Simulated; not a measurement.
The parent structure is CsGeBr₃ in the cubic perovskite structure (space group Pm-3m, No. 221; a = 5.475 Å; a cell from a computed database, its experimental status unchecked). Axes: x, y, z lie along the cube axes.

One thing is altered: tensile biaxial strain of 0.89 % in the plane normal to [001], as in epitaxy on a mismatched substrate; the out-of-plane cell vector and the atoms relax.

Levels (PAW): PBEsol (420 eV, scalar-relativistic without spin-orbit coupling); r2SCAN (500 eV, no spin-orbit coupling); HSE06 (420 eV, no SOC).

One geometry, relaxed with PBEsol, under each level:

| level | band gap | lowest conduction level above the VBM at special points | pressure |
|---|---|---|---|
| PBEsol | 0.39 eV | A 0.39 eV; R 0.94 eV; M 0.99 eV; X 1.40 eV | -0.37 GPa |
| r2SCAN | 0.56 eV | A 0.56 eV; R 1.08 eV; M 1.12 eV; X 1.52 eV | 0.65 GPa |
| HSE06 | [?] | [?] | – |

**Question.** Give the withheld HSE06 results: the band gap, and the lowest conduction level at Γ, M, R and A (X was not listed at this level).

**Answer.** 
- HSE06, band gap: 0.90 eV
- HSE06, lowest conduction level above the VBM at special points: A 0.90 eV; R 1.46 eV; M 1.50 eV; Γ 3.64 eV

Single points use the geometry relaxed with PBEsol. Their cutoffs differ, which shifts pressures a little. HSE06 was sampled on its mesh, a few special points and the semilocal edge points, so its gap is an upper bound. Stability against distortions was not tested. Many cubic perovskites are stable only at high temperature; tilts and polar distortions were not tested. Labels are those of the standard path for the cell's own space group.
